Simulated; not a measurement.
**Band gap of cubic perovskite BaHfO₃ at several levels of theory**

No measured value is used here.

```json
[
 {"level (code)": "LDA+SOC", "value (eV)": "3.42 (indirect)", "cell (Å³/atom)": "14.51"},
 {"level (code)": "PBE+SOC", "value (eV)": "3.59 (indirect)", "cell (Å³/atom)": "14.51"},
 {"level (code)": "RPBE", "value (eV)": "3.75", "cell (Å³/atom)": "14.51"},
 {"level (code)": "rVV10", "value (eV)": "3.61", "cell (Å³/atom)": "15.00"},
 {"level (code)": "r²SCAN+SOC", "value (eV)": "4.11 (indirect)", "cell (Å³/atom)": "14.51"},
 {"level (code)": "r²SCAN-D4", "value (eV)": "4.21", "cell (Å³/atom)": "14.51"},
 {"level (code)": "r²SCAN+rVV10", "value (eV)": "4.19", "cell (Å³/atom)": "14.45"},
 {"level (code)": "dielectric-dependent PBE hybrid", "value (eV)": "5.60", "cell (Å³/atom)": "14.51"},
 {"level (code)": "HSE06+SOC", "value (eV)": "5.11 (indirect)", "cell (Å³/atom)": "14.51"},
 {"level (code)": "PBE0", "value (eV)": "5.94", "cell (Å³/atom)": "14.51"},
 {"level (code)": "r²SCAN0", "value (eV)": "6.33", "cell (Å³/atom)": "14.51"},
 {"level (code)": "Hartree–Fock", "value (eV)": "13.73", "cell (Å³/atom)": "14.51"}
]
```

Computed values are for a static lattice. Levels without +SOC have no spin–orbit coupling; where heavier elements are present it shifts gaps, mostly down, and can invert bands.  The dielectric-dependent PBE hybrid took an exact-exchange fraction of 0.214 (1/ε∞ as computed). rVV10, r²SCAN-D4, r²SCAN+rVV10: the gap is read on the k mesh or supercell of the run alone and can be too large. Values are at the measured cell; rVV10 at the level's own relaxed cell; r²SCAN-D4 at the level's own relaxed cell; r²SCAN+rVV10 at the level's own equilibrium cell. Cutoffs and k meshes differ between the levels. The program's density-functional and Hartree–Fock values are scalar-relativistic unless marked +SOC, with PAW data made under PBE.

The program is a code for electronic structure.
